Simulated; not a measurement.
Where the default PAW files enter, the runs use the earlier of the program's two default sets.

**Evanescent states of BN (P6_3/mmc, 4 atoms a cell, 9.0 Å³ an atom) along the normal of (111)**

Computed with r2SCAN (plane waves, PAW).

The cell is layered BN stacked with boron over boron and nitrogen over ring centres, not ordinary h-BN, where boron sits over nitrogen. No gap correction and no spin-orbit coupling.

Energies count from the valence-band top; κ is the least over a 8×6 mesh across the current.

```json
[
 {"E (eV)": "0.10", "κ (1/Å)": "0.117", "where": "off Γ"},
 {"E (eV)": "0.30", "κ (1/Å)": "0.191", "where": "off Γ"},
 {"E (eV)": "0.50", "κ (1/Å)": "0.236", "where": "off Γ"},
 {"E (eV)": "0.70", "κ (1/Å)": "0.267", "where": "off Γ"},
 {"E (eV)": "0.90", "κ (1/Å)": "0.290", "where": "off Γ"},
 {"E (eV)": "1.10", "κ (1/Å)": "…", "where": "off Γ"},
 {"E (eV)": "1.30", "κ (1/Å)": "…", "where": "off Γ"},
 {"E (eV)": "1.50", "κ (1/Å)": "…", "where": "off Γ"},
 {"E (eV)": "1.70", "κ (1/Å)": "…", "where": "off Γ"},
 {"E (eV)": "1.90", "κ (1/Å)": "…", "where": "off Γ"},
 {"E (eV)": "2.10", "κ (1/Å)": "…", "where": "off Γ"},
 {"E (eV)": "2.30", "κ (1/Å)": "…", "where": "off Γ"},
 {"E (eV)": "2.50", "κ (1/Å)": "…", "where": "off Γ"},
 {"E (eV)": "2.70", "κ (1/Å)": "…", "where": "off Γ"},
 {"E (eV)": "2.90", "κ (1/Å)": "…", "where": "off Γ"},
 {"E (eV)": "3.10", "κ (1/Å)": "…", "where": "off Γ"},
 {"E (eV)": "3.30", "κ (1/Å)": "0.281", "where": "off Γ"},
 {"E (eV)": "3.50", "κ (1/Å)": "0.258", "where": "off Γ"},
 {"E (eV)": "3.70", "κ (1/Å)": "0.227", "where": "off Γ"},
 {"E (eV)": "3.90", "κ (1/Å)": "0.184", "where": "off Γ"},
 {"E (eV)": "4.10", "κ (1/Å)": "0.110", "where": "off Γ"}
]
```

Q: Some entries are withheld; supply them.

A: 
- 1.10, κ (1/Å): 0.307
- 1.30, κ (1/Å): 0.320
- 1.50, κ (1/Å): 0.329
- 1.70, κ (1/Å): 0.335
- 1.90, κ (1/Å): 0.338
- 2.10, κ (1/Å): 0.338
- 2.30, κ (1/Å): 0.335
- 2.50, κ (1/Å): 0.331
- 2.70, κ (1/Å): 0.323
- 2.90, κ (1/Å): 0.313
- 3.10, κ (1/Å): 0.299
